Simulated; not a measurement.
A calculation on L1₀ (CuAu-type) FePd returned lattice constant a 2.707 Å, lattice parameter c 3.739 Å, formation enthalpy -0.124 eV/atom, magnetic moment on the Fe site 3.27 μB.

### Question
Which level of theory produced these numbers?
A. r²SCAN
B. PBE
C. revPBE
D. HSE06

### Answer
A, r²SCAN

The others give: revPBE 2.732 Å, 3.795 Å, -0.076 eV/atom, 3.06 μB; PBE 2.711 Å, 3.771 Å, -0.056 eV/atom, 3.00 μB; HSE06 2.751 Å, 3.739 Å, -0.357 eV/atom, 3.49 μB.

Unless a cell is named, each level is at its own relaxed cell (HSE06 14.15, PBE 13.86, r²SCAN 13.70, revPBE 14.17 Å³/atom).

Spin-polarised runs: revPBE (parallel moments), PBE (parallel moments), HSE06 (parallel moments), r²SCAN (parallel moments).

The program's density-functional and Hartree–Fock values are scalar-relativistic unless marked +SOC, with PAW data made under PBE.
